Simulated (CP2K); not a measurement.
CP2K run on a defect of Pt (1 atoms in the cell): self-consistent single point.

Method of the run: PBEsol, GPW, DZVP-MOLOPT-PBE-GTH basis, GTH-PBE potentials (POTENTIAL_UZH) (CP2K).

The change in words: 2 x 1 x 1 supercell, one Pt atom taken out, nothing relaxed; KPOINTS/SCHEME: MONKHORST-PACK 7 7 7 → MONKHORST-PACK 4 7 7; GAMMA_CENTERED: default → T. Reference geometry:
```xyz
1
Lattice="2.7635 0.0000 0.0000 1.3818 2.3933 0.0000 1.3818 0.7978 2.2564" Properties=species:S:1:pos:R:3 pbc="T T T"
Pt     0.0000     0.0000     0.0000
```

Reference input (self-consistent single point, DFT PBEsol, GPW, DZVP-MOLOPT-PBE-GTH basis, GTH-PBE potentials (POTENTIAL_UZH)): CUTOFF = 500 Ry; REL_CUTOFF = 50 Ry; SMEAR/METHOD = GAUSSIAN; SIGMA = 0.1 eV; KPOINTS/SCHEME = MONKHORST-PACK 7 7 7; XC_FUNCTIONAL = PBE:PBESOL; Pt/BASIS_SET = DZVP-MOLOPT-PBE-GTH-q18; Pt/POTENTIAL = GTH-PBE-q18; METHOD = GPW; EPS_DEFAULT = 1e-10; NGRIDS = 5; SCF_GUESS = ATOMIC. This run's input differs from it in these lines:

```diff
@@ -40,3 +40,4 @@
     &KPOINTS
-      SCHEME MONKHORST-PACK 7 7 7
+      SCHEME MONKHORST-PACK 4 7 7
+      GAMMA_CENTERED T
     &END KPOINTS
@@ -66,3 +67,3 @@
     &CELL
-      A 2.76354300 0.00000000 0.00000000
+      A 5.52708600 0.00000000 0.00000000
       B 1.38177200 2.39329800 0.00000000
@@ -72,3 +73,3 @@
     &COORD
-      Pt       0.00000000     0.00000000     0.00000000
+      Pt       2.76354300     0.00000000     0.00000000
     &END COORD
```

Log, with long lists cut:

```
 SCF WAVEFUNCTION OPTIMIZATION

  Step     Update method      Time    Convergence         Total energy    Change
     1 NoMix/Diag. 0.20E+00      -     0.34369222      -120.1432914288 -1.20E+02
     2 Broy./Diag. 0.20E+00      -     0.13854958      -121.7418823598 -1.60E+00
     3 Broy./Diag. 0.20E+00      -     0.27137983      -120.8613554399  8.81E-01
     4 Broy./Diag. 0.20E+00      -     0.01853860      -120.0470058671  8.14E-01
     5 Broy./Diag. 0.20E+00      -     0.00589498      -120.0325640278  1.44E-02
     6 Broy./Diag. 0.20E+00      -     0.00218047      -120.0472845351 -1.47E-02
   [... 5 lines left out ...]
    12 Broy./Diag. 0.20E+00      -     0.00003062      -120.0397253867 -1.54E-05
    13 Broy./Diag. 0.20E+00      -     0.00000155      -120.0398589219 -1.34E-04
    14 Broy./Diag. 0.20E+00      -     0.00000178      -120.0398535591  5.36E-06
    15 Broy./Diag. 0.20E+00      -     0.00000031      -120.0398568561 -3.30E-06
  *** SCF run converged in    15 steps ***

  Overlap energy of the core charge distribution:               0.00000000002903
  Self energy of the core charge distribution:               -182.71032952616147
  Core Hamiltonian energy:                                     40.34702239153816
  Hartree energy:                                              33.79827827694974
  Exchange-correlation energy:                                -11.47426603308675
  Smearing free energy correction:                             -0.00056196659772
  Fermi energy:                                                 0.15563109285659

  Total energy:                                              -120.03985685612217
  Total energy (extrapolated to sigma->0):                   -120.03957587282331

                     Mulliken Population Analysis

   [... lines left out ...]

 STRESS| Analytical stress tensor [bar]
 STRESS|                        x                   y                   z
 STRESS|      x       -9.03411799951E+04  -8.78768816388E+04  -6.21383394470E+04
 STRESS|      y       -8.78768816388E+04  -1.91780137487E+05   3.58231099634E+04
 STRESS|      z       -6.21383394470E+04   3.58231099634E+04  -2.17110903373E+05
 STRESS| 1/3 Trace                                            -1.66410740285E+05
```

The run converged in 15 iterations. Against the reference run the free energy goes up by 1.33 eV/atom. This is not the formation energy of an isolated vacancy: with one of the two atoms gone, every other close-packed plane is empty, and what remains is a hypothetical stack of separated Pt layers.

The starting cell has typed, rounded lattice constants, without a prior relaxation at this level. Its lattice was rescaled by up to half a per cent. Spin polarisation is off. Values carry the incompleteness of an atom-centred basis. The potentials were made for another functional than the one used.
